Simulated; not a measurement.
The reference is CdSe in the zinc blende structure (space group F-43m, No. 216).

```
CELL_PARAMETERS angstrom
      0.00000     3.09821     3.09821
      3.09821     0.00000     3.09821
      3.09821     3.09821     0.00000
ATOMIC_POSITIONS crystal
  Cd 0.00000 0.00000 0.00000
  Se 0.25000 0.25000 0.25000
```

Cartesian axes are those of the cell as printed.

All numbers come from plane-wave PAW DFT at the PBE level (unnamed code 420 eV), no spin-orbit coupling.

Strains are applied to the cell and any free atomic positions relax.

One change was made to it. Results:

| quantity | base | after |
|---|---|---|
| pressure (mean of the normal stresses, compression positive) | -0.01 GPa | -1.26 GPa |
| energy relative to the base (free energy F) | 0 meV/atom | +4.7 meV/atom |
| valence-band top at Γ (three highest levels, from the VBM) | 0.00, 0.00, 0.00 eV | 0.00, 0.00, -0.09 eV |
| band gap | 0.49 eV | 0.40 eV |

Problem. Name the change that was made.
A. uniaxial strain ε_zz = +2.00 %
B. uniaxial strain ε_zz = +3.00 %
C. uniaxial strain ε_zz = +1.50 %
D. uniaxial strain ε_zz = −1.00 %
E. uniaxial strain ε_zz = −3.00 %

Solution. B, uniaxial strain ε_zz = +3.00 %. For comparison, the valence-band top at Γ in the other runs: uniaxial strain ε_zz = +1.50 % gives 0.00, 0.00, -0.05 eV; uniaxial strain ε_zz = −3.00 % gives 0.00, -0.09, -0.09 eV; uniaxial strain ε_zz = +2.00 % gives 0.00, 0.00, -0.06 eV; uniaxial strain ε_zz = −1.00 % gives 0.00, -0.03, -0.03 eV.

Stability against distortions was not tested.
